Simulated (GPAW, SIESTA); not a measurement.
A SIESTA input for a self-consistent single point of FeAl (P1, 2 atoms in the cell) (DFT, GGA PBE, numerical atomic orbitals TZP, PseudoDojo PBE standard norm-conserving potentials (rewritten from UPF to PSML)):

```
# files in the folder: Al.psml Fe.psml (PseudoDojo PBE standard)
SystemName  FeAl
SystemLabel FeAl

NumberOfAtoms                2
NumberOfSpecies              2
%block ChemicalSpeciesLabel
  1 13 Al
  2 26 Fe
%endblock ChemicalSpeciesLabel
LatticeConstant              2.851800 Ang
%block LatticeVectors
     1.000000000    0.000000000    0.000000000
     0.000000000    1.000000000    0.000000000
     0.000000000    0.000000000    1.000000000
%endblock LatticeVectors
AtomicCoordinatesFormat      Fractional
%block AtomicCoordinatesAndAtomicSpecies
     0.492290000    0.500681000    0.505276000  1
     0.007710000   -0.000681000   -0.005276000  2
%endblock AtomicCoordinatesAndAtomicSpecies

XC.functional                GGA
XC.authors                   PBE
PAO.BasisSize                TZP
PAO.EnergyShift              0.01 Ry
MeshCutoff                   300 Ry
%block kgrid.MonkhorstPack
   10   0   0  0.0
    0  10   0  0.0
    0   0  10  0.0
%endblock kgrid.MonkhorstPack
OccupationFunction           MP
OccupationMPOrder            0
ElectronicTemperature        136.0 meV

MaxSCFIterations             150
SCF.Mixer.Method             Broyden
SCF.Mixer.Weight             0.1
SCF.Mixer.History            6
SCF.DM.Tolerance             1.0E-04
Diag.ParallelOverK           true
WriteForces                  true
Charge.Mulliken              end
```

Problem. Give the GPAW input for the same structure, mesh, smearing and functional.

Solution. This is the input that was run; spellings and numerical settings could be chosen otherwise.

```python
from ase import Atoms
from ase.units import GPa
from gpaw import GPAW

atoms = Atoms(['Al', 'Fe'],
              cell=[[2.851800, 0.000000, 0.000000],
                    [0.000000, 2.851800, 0.000000],
                    [0.000000, 0.000000, 2.851800]],
              positions=[[1.403913, 1.427842, 1.440946],
                         [0.021987, -0.001942, -0.015046]],
              pbc=True)

calc = GPAW(mode={'name': 'pw', 'ecut': 850},
            xc='PBE',
            kpts={'size': (10, 10, 10), 'gamma': True},
            occupations={'name': 'methfessel-paxton', 'width': 0.136, 'order': 0},
            nbands=-8,
            symmetry={'symmorphic': False, 'tolerance': 0.0005},
            maxiter=120,
            txt='-')

atoms.calc = calc

energy = atoms.get_potential_energy()
print('Energy (eV):', round(energy, 6))
forces = atoms.get_forces()
print('Forces (eV/Ang):')
print(forces.round(5))
stress = atoms.get_stress()
print('Stress (GPa, Voigt):', (stress / GPa).round(4))
```

Basis, cutoffs, solver keys and any potentials are the target program's own. This input uses DFT PBE, plane waves, GPAW PAW datasets PBE (gpaw-data 1.0.1).

The starting cell has typed, rounded lattice constants, without a prior relaxation at this level. Its atoms were displaced at random from the sites of space group no. 221. For this run, on top of that: lattice scaled by 0.98.
